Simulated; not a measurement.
# A computed series for InSe: point defects

Consider a 12-atom supercell of InSe (space group C2/m, No. 12; a cell from a computed database, its experimental status unchecked; layered) at its relaxed geometry.

```
CELL_PARAMETERS angstrom
      1.60814    -4.11106    -4.26989
      5.87440     2.05553     0.00000
      4.26625    -6.16659     4.26989
ATOMIC_POSITIONS crystal
  In 0.39081 0.86670 0.36170
  In 0.72414 0.53337 0.69503
  In 0.05747 0.20004 0.02836
  In 0.27586 0.46663 0.30497
  In 0.60919 0.13330 0.63830
  In 0.94253 0.79996 0.97164
  Se 0.87334 0.45460 0.23597
  Se 0.20668 0.12127 0.56931
  Se 0.54001 0.78794 0.90264
  Se 0.79332 0.87873 0.43069
  Se 0.12666 0.54540 0.76403
  Se 0.45999 0.21206 0.09736
```

One neutral defect a cell, atoms relaxed at fixed cell.

Computed with PBEsol/PAW, no spin-orbit coupling, earlier PAW set.

Candidates:
(a) B on a In site
(b) Se on a In site (antisite)
(c) H on a Se site
(d) Cd on a In site

Q: Order them by largest displacement of a host atom from its site in the perfect cell, highest first.

A: (c) H on a Se site (0.82 Å), (a) B on a In site (0.65 Å), (b) Se on a In site (antisite) (0.45 Å), (d) Cd on a In site (0.16 Å)

In so small a cell the defect repeats every few ångströms: this is an ordered compound, not a dilute defect. Seeded moments were not kept for B on a In site, H on a Se site and Cd on a In site. No dispersion term is included in the PBEsol runs.
